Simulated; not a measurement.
The parent structure is ZrB$_{2}$ (space group P6/mmm, No. 191; a = 3.171 Å, c = 3.542 Å; relaxed with 0.1 eV smearing). Axes: x lies along a and z along c of the hexagonal cell.

Calculations: PBE/PAW, scalar-relativistic without spin-orbit coupling.

For the base:

The band gap comes out as zero. The shortest interatomic distance is 1.831 Å and the pressure comes out as 0.0 GPa.

Perturbation: the cell is compressed by 3.00 % along x with no lateral relaxation; the atoms relax in the strained cell.

Question: Predict the new energy relative to the base.

Answer: The energy increases by 17 meV/atom.

Question: Predict the new band gap.

Answer: The band gap stays zero.

Question: Estimate the effect on the shortest interatomic distance.

Answer: The shortest interatomic distance decreases by 0.043 Å to 1.788 Å.

Question: What does the calculation give for the pressure after the change?

Answer: The pressure (mean of the normal stresses, compression positive) goes from zero to 8.1 GPa.

Stability against distortions was not tested. The final runs are not spin-polarised.
